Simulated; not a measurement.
# Pressure series in TlBr

Base system: TlBr in the CsCl type structure (space group Pm-3m, No. 221; a = 4.053 Å).

Cell and atoms are relaxed at each pressure.

All numbers come from PBE (PAW; 420 eV plane waves; no spin-orbit coupling).

```json
[
 {"variant": "base", "electron mass": "0.18 mₑ along k, 0.24 mₑ across (at X)", "band gap": "1.99 eV", "volume per atom": "33.29 Å³"},
 {"variant": "pressure −2 GPa", "electron mass": "0.23 mₑ along k, 0.29 mₑ across (at X)", "band gap": "2.28 eV", "volume per atom": "38.59 Å³"},
 {"variant": "pressure −1 GPa", "electron mass": "0.20 mₑ along k, 0.26 mₑ across (at X)", "band gap": "2.12 eV", "volume per atom": "35.31 Å³"},
 {"variant": "pressure 0.9 GPa", "electron mass": "0.17 mₑ along k, 0.23 mₑ across (at X)", "band gap": "1.89 eV", "volume per atom": "31.94 Å³"},
 {"variant": "pressure 2.1 GPa", "electron mass": "___", "band gap": "___", "volume per atom": "___"},
 {"variant": "pressure 4.5 GPa", "electron mass": "0.13 mₑ along k, 0.20 mₑ across (at X)", "band gap": "1.56 eV", "volume per atom": "28.54 Å³"},
 {"variant": "pressure 9 GPa", "electron mass": "0.19, 0.30, 0.30 mₑ (at R)", "band gap": "1.16 eV", "volume per atom": "26.08 Å³"},
 {"variant": "pressure 15 GPa", "electron mass": "0.16, 0.27, 0.27 mₑ (at R)", "band gap": "0.60 eV", "volume per atom": "23.97 Å³"},
 {"variant": "pressure 22.5 GPa", "electron mass": "–", "band gap": "zero", "volume per atom": "22.17 Å³"},
 {"variant": "pressure 30 GPa", "electron mass": "–", "band gap": "zero", "volume per atom": "20.87 Å³"}
]
```

Q: Fill in the withheld entries from the trend.

A: 
- pressure 2.1 GPa, electron mass: 0.15 mₑ along k, 0.22 mₑ across (at X)
- pressure 2.1 GPa, band gap: 1.77 eV
- pressure 2.1 GPa, volume per atom: 30.55 Å³

A case with no gap was solved on a k-mesh chosen for an insulator, which is coarse for it. Spin-orbit coupling, missing from the scalar runs, can matter with Tl. Load acts through the strain it causes; cell and atoms are relaxed under it. Effective masses come from finite differences of ±0.01 Å⁻¹. Along k means along the line from Γ to the band edge. Whether these cells are dynamically stable was not tested. Competing high-pressure phases were not computed. The final runs are not spin-polarised. Gaps under 0.05 eV, about the width of the smearing, are given as zero. The zero or small gap of TlBr under pressure 22.5 GPa and TlBr under pressure 30 GPa can change with the level of theory.
